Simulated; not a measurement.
We look at the formation energy of NiSi (Pnma) from the elements. Reaction: Si (diamond) + Ni (fcc) → NiSi (Pnma). The sign is products less reactants. The value is per atom of the solid.

NiSi (Pnma), 8 atoms in the cell; spin state with PBE: no moments, k-point mesh 10×8×6 on the run's own vectors.
```cif
data_Ni4Si4
_chemical_formula_sum 'Si4 Ni4'
_space_group_name_H-M_alt 'Pnma'
_space_group_IT_number 62
_space_group_name_Hall '-P 2ac 2n'
_cell_length_a 5.15620
_cell_length_b 3.37443
_cell_length_c 5.61867
_cell_angle_alpha 90.000
_cell_angle_beta 90.000
_cell_angle_gamma 90.000
loop_
_atom_site_label
_atom_site_type_symbol
_atom_site_symmetry_multiplicity
_atom_site_Wyckoff_symbol
_atom_site_fract_x
_atom_site_fract_y
_atom_site_fract_z
_atom_site_occupancy
Si1 Si 4 c 0.17876 0.25000 0.58405 1
Ni1 Ni 4 c 0.00827 0.25000 0.18848 1
```

Si (diamond, Fd-3m), 2 atoms in the cell, k-point mesh 10×10×10 on the run's own vectors. Conventional cell: a = 5.470 Å, b = 5.470 Å, c = 5.470 Å, α = 90.00°, β = 90.00°, γ = 90.00°.

Ni (fcc, Fm-3m), 1 atom in the cell; spin state with PBE: net moment 0.6 μB a cell, k-point mesh 30×30×30 on the run's own vectors. Conventional cell: a = b = c = 3.521 Å, α = β = γ = 90.00°.

Computed with an electronic-structure code (plane waves, PAW), its PAW set soft_1, cutoff 420 eV, 500 eV for r2SCAN. The structures are at rest with PBE; other levels are single points on them. Neutral cells; Fermi-Dirac smearing of at most 0.10 eV in the solids, energies taken to zero width. The lattices are those relaxed with PBE, so at other levels the solids can be strained, which adds to the spread. A dispersion term (D3(BJ), or D4 for r2SCAN) was computed beside these levels and is taken off wherever the name lacks it. No zero-point or thermal terms. No structure search was made; lower ones may exist. Spin states are those reached from the starting moments, not proven ground states.

**Question.** Give the value at the level PBE.

**Answer.** -0.50 eV/atom, for Si (diamond) + Ni (fcc) → NiSi (Pnma).

**Question.** List the value at the remaining levels and say how far they part.

**Answer.** 
| Functional | value (eV/atom) | less PBE |
|---|---|---|
| r2SCAN | -0.47 | 0.03 |

The levels shown span 0.03 eV/atom, from PBE (-0.50) to r2SCAN (-0.47).

The program is a quantum-chemistry and plane-wave code.
